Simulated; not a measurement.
## TiS3, response to strain

Take TiS3 (space group P2_1/m, No. 11; layered, stacked along the Cartesian z axis) as the base.

```
CELL_PARAMETERS angstrom
      4.90313     0.00000     0.00000
      0.00000     3.37269     0.00000
     -1.08957     0.00000     8.61293
ATOMIC_POSITIONS crystal
  Ti 0.28422 0.75000 0.65514
  Ti 0.71578 0.25000 0.34486
  S  0.88173 0.75000 0.16879
  S  0.11827 0.25000 0.83121
  S  0.23791 0.25000 0.44836
  S  0.76209 0.75000 0.55164
  S  0.53539 0.25000 0.82513
  S  0.46461 0.75000 0.17487
```

Cartesian axes are those of the cell as printed.

Strains are applied to the cell and any free atomic positions relax; under biaxial strain the out-of-plane vector relaxes too.

The values are results of plane-wave PAW DFT at the PBE-D3(BJ) level (unnamed code 420 eV), scalar-relativistic without spin-orbit coupling, not measurements.

Notes on the quantities. pressure: mean of the normal stresses, compression positive.

```csv
change,band gap,pressure,shortest interatomic distance
base,0.23 eV,0.0 GPa,3.879 bohr
"biaxial strain −4.00 %, plane normal [001], relaxed out of plane",zero,4.7 GPa,3.882 bohr
"biaxial strain +2.42 %, plane normal [001], relaxed out of plane",(withheld),(withheld),3.876 bohr
uniaxial strain ε_xx = −2.02 %,0.16 eV,1.14 GPa,3.878 bohr
```

Question: Fill in the withheld entries from the trend.

Answer: 
- biaxial strain +2.42 %, plane normal [001], relaxed out of plane, band gap: 0.34 eV
- biaxial strain +2.42 %, plane normal [001], relaxed out of plane, pressure: -2.31 GPa

Whether these cells are dynamically stable was not tested. All final runs are without spin polarisation. The zero or small gap of TiS3 can change with the level of theory.
